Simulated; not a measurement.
**MoSe2: response to strain**

Consider MoSe₂ in the 2H-MoS2 type structure (space group P6_3/mmc, No. 194; a = 3.2278 Å, c = 12.3469 Å; layered, stacked along the Cartesian z axis). Axes: x lies along a and z along c of the hexagonal cell.

Strains are applied to the cell and any free atomic positions relax.

Levels (PAW): PBEsol-D3(BJ) (420 eV, no SOC); r2SCAN (500 eV, no spin-orbit coupling); HSE06 (420 eV, spin-orbit coupling left out).

Band gaps by level, all at the geometries relaxed with PBEsol-D3(BJ):

```tsv
case	PBEsol-D3(BJ)	r2SCAN	HSE06
base	0.54 eV	0.69 eV	1.02 eV
isotropic strain +1.34 %	0.62 eV	0.77 eV	1.13 eV
isotropic strain +3.28 %	0.72 eV	0.86 eV	1.24 eV
uniaxial strain ε_zz = +4.87 %	0.83 eV	0.99 eV	1.36 eV
```

Single points use the geometry relaxed with PBEsol-D3(BJ). HSE06 gaps are upper bounds (no full band path). Whether these cells are dynamically stable was not tested.
